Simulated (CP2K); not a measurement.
## Short convergence ladders for a (001) slab of KBr (cut from a parent of space group no. 225; 4 atoms in the cell)

```
KBr
1.0
    4.64357     0.00000     0.00000
   -4.64357     4.64357     0.00000
    0.00000     0.00000    17.28349
Br K
2 2
Direct
  0.00000   0.50000   0.59499
  0.00000   0.00000   0.40501
  0.00000   0.00000   0.59499
  0.00000   0.50000   0.40501
```

Base method: PBE, GPW, DZVP-MOLOPT-SR-GTH basis, GTH-PBE potentials (GTH_POTENTIALS) in CP2K 2026.2.

Base settings: CUTOFF = 500 Ry; REL_CUTOFF = 50 Ry; SMEAR/METHOD = FERMI_DIRAC; ELECTRONIC_TEMPERATURE = 116.05 K; KPOINTS/SCHEME = MONKHORST-PACK 3 3 1; XC_FUNCTIONAL = PBE; Br/BASIS_SET = DZVP-MOLOPT-SR-GTH-q7; Br/POTENTIAL = GTH-PBE-q7; K/BASIS_SET = DZVP-MOLOPT-SR-GTH-q9; K/POTENTIAL = GTH-PBE-q9.

Core times come from one kind of shared machine, to one figure; runs under 30 s give none.

**The vacuum**

The mesh stays at the base's, so the ladder's end is converged at best in this setting alone. Its single k-point across the vacuum is too few for the shortest cells: their free energies mix this sampling error with the attraction between neighbouring slabs, and the high value at 3.0 Å is no sign of repulsion.

Only quantities that move along the ladder and can be compared are tabulated; forces are left out, as grid noise moves with the cell.

```tsv
vacuum between outermost atoms (Å)	free energy less the last step's (meV/atom)	gap on the mesh (eV)	core time / last (rough)
3.0	147.68	4.604	–
4.0	4.42	4.259	–
5.0	-0.21	4.113	–
6.0	-0.20	4.118	–
7.0	0.14	4.216	–
8.0	0.14	4.331	–
10.0	0.00	4.474	–
12.0	0.00	4.509	–
14.0	0.00	4.513	–
17.0	0.00	4.513	0.6
20.0	0.00	4.513	0.6
25.0	0.00	4.513	0.8
30.0	0.00	4.513	1
```

Smallest vacuum between outermost atoms (Å) that holds the gap on the mesh within 0.05 eV of the last step, with all finer ones: 10.0; the step before is off by 0.18 eV.

Smallest vacuum between outermost atoms (Å) that holds the free energy within 2 meV/atom of the last step, with all finer ones: 5.0; the step before is off by 4.4 meV/atom.

**The k-point mesh**

Moved along: GAMMA_CENTERED.

Only quantities that move along the ladder and can be compared are tabulated.

```csv
KPOINTS/SCHEME,free energy less the last step's (meV/atom),largest difference of a force vector from the last step's (eV/Å),gap on the mesh (eV)
MONKHORST-PACK 2 2 1,22.27,0.011,4.486
MONKHORST-PACK 3 3 1,1.19,0.000,4.513
MONKHORST-PACK 4 4 1,0.11,0.000,4.515
MONKHORST-PACK 5 5 1,0.01,0.000,4.515
MONKHORST-PACK 6 6 1,0.00,0.000,4.515
MONKHORST-PACK 7 7 1,0.00,0.000,4.515
MONKHORST-PACK 9 9 1,0.00,0.000,4.515
MONKHORST-PACK 10 10 1,0.00,0.000,4.515
MONKHORST-PACK 12 12 1,0.00,0.000,4.515
MONKHORST-PACK 14 14 1,0.00,0.000,4.515
MONKHORST-PACK 16 16 1,0.00,0.000,4.515
MONKHORST-PACK 19 19 1,0.00,0.000,4.515
```

Coarsest KPOINTS/SCHEME that holds the free energy within 1 meV/atom of the last step, with all finer ones: MONKHORST-PACK 4 4 1; the step before is off by 1.2 meV/atom.

Coarsest KPOINTS/SCHEME that holds the forces within 0.005 eV/Å of the last step, with all finer ones: MONKHORST-PACK 3 3 1; the step before is off by 0.011 eV/Å.

On the base run: the starting cell has typed, rounded lattice constants, without a prior relaxation at this level. The slab is cut from that crystal, and its faces are unrelaxed. Its lattice was rescaled by up to half a per cent. Spin polarisation is off, though cut faces can carry moments; a gap of a slab can lie between surface states. Values carry the incompleteness of an atom-centred basis.

Left out of this page: 1 run of the series outside the window shown, repeating another row's setting, or not comparable.
